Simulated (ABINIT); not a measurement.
# Input and output of a self-consistent single point for SrMg (P3m1, 6 atoms in the cell) (ABINIT)

Method: PBEsol, norm-conserving pseudopotentials (PseudoDojo nc-sr-04 PBEsol standard) (plane waves; ABINIT).

Input as run:

```
# SrMg, PseudoDojo nc-sr-04 PBEsol standard
pp_dirpath "./"
pseudos "Sr.upf, Mg.upf"
acell 3*1.0
rprim
         8.0738715129    0.0000005565    0.0000000000
        -4.0369362384    6.9921775588    0.0000000000
         0.0000000000    0.0000000000   30.9752567992
natom 6
ntypat 2
znucl 38 12
typat 1 1 1 2 2 2
xcart
         0.0000000000    0.0000000000   30.4365970835
         4.0369355958    2.3307262239   16.4862706788
         0.0000000000    0.0000000000    9.8275197247
         4.0369355958    2.3307262239   25.3287772373
         0.0000000000    0.0000000000   21.6609970797
         4.0369355958    2.3307262239    4.6732369933
ecut 1143 eV
occopt 3
tsmear 0.1 eV
nband 39
kptopt 1
ngkpt 6 6 2
nshiftk 1
shiftk 0 0 0
nstep 100
tolvrs 1.0e-10
prtwf 0
prtden 0
enunit 1
```

The program printed (abridged):

```
 Symmetries : space group P3 m 1 (#156); Bravais hP (primitive hexag.)

 -outvars: echo values of preprocessed input variables --------
            acell      1.0000000000E+00  1.0000000000E+00  1.0000000000E+00 Bohr
             ecut      4.20044789E+01 Hartree
           enunit           1
              ixc     -116133
         kptrlatt        6    0    0      0    6    0      0    0    2
          kptrlen      4.84432291E+01
            natom           6
            nband          39
            ngfft          48      48     192
             nkpt          14
            nstep         100
             nsym           6
           ntypat           2
           occopt           3
            rprim      8.0738715129E+00  5.5650000000E-07  0.0000000000E+00
                      -4.0369362384E+00  6.9921775588E+00  0.0000000000E+00
                       0.0000000000E+00  0.0000000000E+00  3.0975256799E+01
          spgroup         156
           tolvrs      1.00000000E-10
           tsmear      3.67493254E-03 Hartree
            typat      1  1  1  2  2  2
             xred      0.0000000000E+00  0.0000000000E+00  9.8261000000E-01
                       6.6666666667E-01  3.3333333333E-01  5.3224000000E-01
                       0.0000000000E+00  0.0000000000E+00  3.1727000000E-01
                       6.6666666667E-01  3.3333333333E-01  8.1771000000E-01
                       0.0000000000E+00  0.0000000000E+00  6.9930000000E-01
                       6.6666666667E-01  3.3333333333E-01  1.5087000000E-01
            znucl       38.00000   12.00000

== DATASET  1 ==================================================================

 Real(R)+Recip(G) space primitive vectors, cartesian coordinates (Bohr,Bohr^-1):
 R(1)=  8.0738715  0.0000006  0.0000000  G(1)=  0.1238563  0.0715085  0.0000000
 R(2)= -4.0369362  6.9921776  0.0000000  G(2)= -0.0000000  0.1430170  0.0000000
 R(3)=  0.0000000  0.0000000 30.9752568  G(3)=  0.0000000  0.0000000  0.0322838
 Unit cell volume ucvol=  1.7486755E+03 bohr^3
 Angles (23,13,12)=  9.00000000E+01  9.00000000E+01  1.20000000E+02 degrees

 getcut: wavevector=  0.0000  0.0000  0.0000  ngfft=  48  48 192
         ecut(hartree)=     42.004   => boxcut(ratio)=   2.03773

12 -116133 2 -1 1834                          pspcod,pspxc,lmax,lloc,mmax
     nproj     2     2     2

12 -116133 1 -1 1510                          pspcod,pspxc,lmax,lloc,mmax
     nproj     2     2     0

   3.89630911E+03                                ecore*ucvol(ha*bohr**3)

_setup2: Arith. and geom. avg. npw (full set) are   22737.347   22737.342

--- !BeginCycle
solver: {iscf: 7, nstep: 100, nline: 4, wfoptalg: 0, }
tolerances: {tolvrs: 1.00E-10, }
...

     iter   Etot(hartree)      deltaE(h)  residm     vres2
 ETOT  1  -280.24511810093    -2.802E+02 4.010E-01 1.179E+03
 ETOT  2  -280.48216730521    -2.370E-01 8.957E-03 1.469E+01
 ETOT  3  -280.48439528931    -2.228E-03 1.177E-03 1.106E+00
 ETOT  4  -280.48441874666    -2.346E-05 7.396E-04 2.444E-01
 ETOT  5  -280.48442248627    -3.740E-06 2.282E-04 1.231E-02
 ETOT  6  -280.48442273967    -2.534E-07 1.870E-04 2.462E-03
 ETOT  7  -280.48442275787    -1.820E-08 1.358E-04 3.557E-05
 ETOT  8  -280.48442275824    -3.698E-10 1.361E-04 4.948E-06
 ETOT  9  -280.48442275828    -4.468E-11 1.220E-04 3.697E-08
 ETOT 10  -280.48442275829    -3.922E-12 2.115E-04 4.678E-09
 ETOT 11  -280.48442275829    -1.705E-12 1.484E-04 1.126E-10
 ETOT 12  -280.48442275829     1.819E-12 2.252E-04 9.051E-12

 At SCF step   12       vres2   =  9.05E-12 < tolvrs=  1.00E-10 =>converged.

 Cartesian components of stress tensor (hartree/bohr^3)
  sigma(1 1)=  5.51822570E-05  sigma(3 2)=  0.00000000E+00
  sigma(2 2)=  5.51822570E-05  sigma(3 1)=  0.00000000E+00
  sigma(3 3)=  3.81472653E-05  sigma(2 1)=  1.30492240E-15

 ----iterations are completed or convergence reached----

 reduced coordinates (array xred) for    6 atoms
       0.000000000000      0.000000000000      0.982610000001
       0.666666666667      0.333333333333      0.532240000000
       0.000000000000      0.000000000000      0.317270000001
       0.666666666667      0.333333333333      0.817710000001
       0.000000000000      0.000000000000      0.699300000001
       0.666666666667      0.333333333333      0.150870000000
 cartesian forces (eV/Angstrom) at end:
    1      0.00000000000000     0.00000000000000     0.06795134985021
    2     -0.00000000000000    -0.00000000000000     0.10094609803384
    3     -0.00000000000000    -0.00000000000000    -0.11491371011114
    4     -0.00000000000000    -0.00000000000000    -0.01111758657156
    5     -0.00000000000000    -0.00000000000000    -0.03601911148847
    6     -0.00000000000000    -0.00000000000000    -0.00684703971288
 frms,max,avg= 4.0469824E-02 1.1491371E-01   0.000E+00  0.000E+00 -8.117E-04 e/A
 length scales=  1.000000000000  1.000000000000  1.000000000000 bohr
              =  0.529177208590  0.529177208590  0.529177208590 angstroms
 Fermi (or HOMO) energy (eV) =   3.26766   Average Vxc (eV)=  -7.63059
 Eigenvalues (   eV  ) for nkpt=  14  k points:
 kpt#   1, nband= 39, wtk=  0.01389, kpt=  0.0000  0.0000  0.0000 (reduced coord)
 -72.74608  -72.73841  -72.73307  -39.70515  -39.70515  -39.69975  -39.69975  -39.69126
 -39.69126  -39.68800  -39.68685  -39.67445  -33.10655  -33.08469  -32.95884  -15.14821
 -15.05418  -15.03332  -15.03332  -15.00583  -15.00583  -14.97468  -14.88819  -14.88819
  -1.54952   -0.73186   -0.06819    1.31822    1.41336    3.25444    4.00196    5.36978
   5.56868    5.64668    5.64668    5.78643    5.78643    5.87004    5.87004
 prteigrs : prtvol=0 or 1, do not print more k-points.

--- !EnergyTerms
comment             : Components of total free energy in Hartree
kinetic             :  1.28513511136735E+02
hartree             :  1.00496809388932E+02
xc                  : -4.79561211396944E+01
Ewald energy        : -1.23968977549515E+02
psp_core            :  2.22814879465666E+00
local_psp           : -3.00960613708224E+02
non_local_psp       : -3.88299014674880E+01
internal            : -2.80477144544597E+02
'-kT*entropy'       : -7.27821369021535E-03
total_energy        : -2.80484422758288E+02
total_energy_eV     : -7.63236929442628E+03
band_energy         : -5.88286924400144E+01
...

-Cartesian components of stress tensor (GPa)         [Pressure= -1.4565E+00 GPa]
- sigma(1 1)=  1.62351778E+00  sigma(3 2)=  0.00000000E+00
- sigma(2 2)=  1.62351778E+00  sigma(3 1)=  0.00000000E+00
- sigma(3 3)=  1.12233110E+00  sigma(2 1)=  3.83921362E-11

 Calculation completed.
```

The run converged in 12 iterations.

The starting cell comes from a database of computed structures (which also holds hypothetical and non-ambient phases and stackings), without a prior relaxation at this level. Its lattice was rescaled by a random factor within 2.5 % of one.

Cost on one core of a shared machine: roughly 10 min.
